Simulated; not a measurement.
Terminations of the (100) surface of silicon (Si plane on top), measured from the surface '2x1 monohydride'. Atoms come from or go to: B: alpha boron, Bi: rhombohedral Bi, C: graphite, Ga: alpha gallium, H: ½ H2(g), In: tetragonal indium, N: ½ N2(g), O: ½ O2(g), Sb: rhombohedral Sb, Si: silicon. ΔE is the energy of forming the row's surface from that one (negative: more stable at these reservoirs); the vacuum level's shift is aligned on the shared bottom. No zero-point or thermal terms. These are constructed structures in small cells; real faces may alloy, dewet or reconstruct in larger ones, and not all known structures of the face are among them. Slabs of about 11 Å, Fermi-Dirac smearing of 0.025 eV. Bottom of the slabs: dihydride, held. Relaxed from the named starts with such symmetry as they have, on meshes of like density; energies extrapolated to zero smearing; spin only where a row says so; no spin-orbit coupling, no U. Brackets mark spin-polarised runs, whose order is one that fits the cell. Where a second, spin-polarised start was run, the lower counts. A dash marks a value that is undefined for that row (no clear gap, or no work function of a gapped slab) or was not read reliably on its mesh.

Level of theory: PBE (plane waves to 420 eV, PAW).

```
surface                                                              atoms added per 1x1  ΔE per 1x1 (eV)  slab gap (eV)  shift of the vacuum level (eV)  work function (eV)
-------------------------------------------------------------------  -------------------  ---------------  -------------  ------------------------------  ------------------
top plane replaced by B dimers, 2x1                                    +1 B, -1 H, -1 Si              ___              –                            0.11                   –
top plane replaced by bridging O, 1x1 [spin start, no net moment]      -1 H, +1 O, -1 Si            -1.25              –                            0.49                   –
2x1 dimers with CH3 on every atom (like top atoms buckled by 0.7 Å)           +1 C, +2 H            -0.83              –                           -0.91                   –
1x1 canted dihydride                                                                +1 H             0.07              –                            0.01                   –
top plane replaced by Sb dimers, 2x1                                  -1 H, +1 Sb, -1 Si              ___              –                            0.15                   –
top plane replaced by N dimers, 2x1                                    -1 H, +1 N, -1 Si             2.03              –                            0.29                4.76
c(4x2) alternately buckled dimers                                                   -1 H              ___           0.30                            0.29                   –
2x1 dimers with OH on every atom (like top atoms buckled by 0.4 Å)                  +1 O            -2.97              –                           -0.35                   –
top plane replaced by In dimers, 2x1                                  -1 H, +1 In, -1 Si             1.03              –                           -0.17                4.51
top plane replaced by Ga dimers, 2x1                                  +1 Ga, -1 H, -1 Si             0.80              –                           -0.80                   –
1x1 symmetric dihydride                                                             +1 H             0.20              –                            0.05                   –
top plane replaced by Bi dimers, 2x1                                  +1 Bi, -1 H, -1 Si             0.21              –                           -0.39                   –
```

Q: Some entries are withheld; supply them.

A: 
- top plane replaced by B dimers, 2x1, ΔE per 1x1 (eV): 1.73
- top plane replaced by Sb dimers, 2x1, ΔE per 1x1 (eV): 0.03
- c(4x2) alternately buckled dimers, ΔE per 1x1 (eV): 0.93
